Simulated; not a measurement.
**A computed series for Ta: response to strain**

The parent structure is Ta in the bcc (W type) structure (space group Im-3m, No. 229; a = 3.320 Å; relaxed with 0.1 eV smearing). Axes: x, y, z lie along the cube axes.

Strains are applied to the cell and any free atomic positions relax; under biaxial strain the out-of-plane vector relaxes too.

The values are results of PBE/PAW, spin-orbit coupling left out, not measurements.

Candidates:
(a) biaxial strain −3.00 %, plane normal [001], relaxed out of plane
(b) biaxial strain +1.00 %, plane normal [001], relaxed out of plane
(c) biaxial strain +2.50 %, plane normal [001], relaxed out of plane
(d) biaxial strain +3.00 %, plane normal [001], relaxed out of plane
(e) biaxial strain −1.00 %, plane normal [001], relaxed out of plane

Notes on the quantities. in-plane stress: mean in-plane stress (compression positive).

**Question.** Order them by in-plane stress, highest first.

**Answer.** (a) biaxial strain −3.00 %, plane normal [001], relaxed out of plane (+7.5 GPa), (e) biaxial strain −1.00 %, plane normal [001], relaxed out of plane (+2.4 GPa), (b) biaxial strain +1.00 %, plane normal [001], relaxed out of plane (-2.2 GPa), (c) biaxial strain +2.50 %, plane normal [001], relaxed out of plane (-4.9 GPa), (d) biaxial strain +3.00 %, plane normal [001], relaxed out of plane (-5.5 GPa)

Whether these cells are dynamically stable was not tested. All final runs are without spin polarisation.
